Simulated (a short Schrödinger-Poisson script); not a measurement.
Stack: MOS inversion layer, ZrO2 on p-type Ge(111), at 300 K.

| layer | material | thickness (nm) | Na (cm⁻³) |
|---|---|---|---|
| 1 | ZrO2 | 3.7 | - |
| 2 | Ge | 430 | 9.3e17 |

Constants are typed, rounded textbook-type inputs, not results; the design itself was drawn at random and stands for no fabricated device. ZrO2: permittivity 25, conduction-band edge (eV) 1.4, gap (eV) 5.7, electron mass (mₑ) 0.3. Ge: permittivity 16, conduction-band edge (eV) 0, gap (eV) 0.664, Nv at 300 K (cm⁻³) 6e18.

Channel valleys (confinement mass, in-plane density-of-states mass, number): L1 1.59, 0.08, 1; L3 0.09, 0.34, 3. At the gate the conduction-band edge of layer 1 lies 1.61 eV − eVg above the Fermi level of the channel; the field vanishes at the back. Gaps are held at their typed values at every temperature. Mesh 0.03 nm at interfaces.

From a short Schrödinger-Poisson script (our own, NumPy): 1D Poisson equation in equilibrium, electrons classical, Fermi-Dirac, parabolic valleys, classical holes, full ionisation, no traps, pinning or gate leakage.

The same stack at other levels of the model or other numerical settings:

```tsv
run	sheet density of all electrons at Vg = 1 V (cm⁻²)	sheet density of all electrons at Vg = 0.4 V (cm⁻²)	capacitance at Vg = 1 V (μF/cm²)	centroid of the channel electrons at Vg = 1 V (nm)	rough cost against the base
base	1.70e13	2.09e12	4.30	0.80	about 1
electrons treated as classical, Boltzmann	2.14e13	2.43e12	5.51	[?]	0.2
electrons treated as quantum, Hartree	1.21e13	[?]	3.48	[?]	6
mesh six times as coarse	1.65e13	2.00e12	4.19	0.88	0.3
```

Task: What belongs in the gaps?

Result: 
- electrons treated as quantum, Hartree, centroid of the channel electrons at Vg = 1 V (nm): 1.77
- electrons treated as classical, Boltzmann, centroid of the channel electrons at Vg = 1 V (nm): 0.33
- electrons treated as quantum, Hartree, sheet density of all electrons at Vg = 0.4 V (cm⁻²): 7.78e11

The classical rows ignore confinement, and Boltzmann statistics overrate the density once the band edge passes the Fermi level.

Only the L valleys are kept; under strong confinement the Δ valleys of Ge fill too.
